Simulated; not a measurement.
Antifluorite Na2O, treated with r²SCAN (plane waves, PAW).

Settings: plane-wave cutoff 560 eV, 10×10×10 k mesh, Fermi–Dirac smearing 0.01 eV, scalar-relativistic PAW data made under PBE.

The cell has the measured lattice parameters. Conventional cell: a = 5.5500 Å, b = 5.5500 Å, c = 5.5500 Å, α = 90.00°, β = 90.00°, γ = 90.00°.

```
Na2O
1.0
    0.00000     2.77500     2.77500
    2.77500     0.00000     2.77500
    2.77500     2.77500     0.00000
Na O
2 1
Direct
  0.25000   0.25000   0.25000
  0.75000   0.75000   0.75000
  0.00000   0.00000   0.00000
```

Task: List the 11 lowest band energies at Γ above −25 eV (eV, relative to the valence band maximum), grouping those that round alike.

Result: At Γ: -22.67 (×3), -22.48 (×3), -15.59, -0.01 (×3), 2.51.

Note: cell and atoms aren't relaxed at this level (pressure -1.4 GPa).
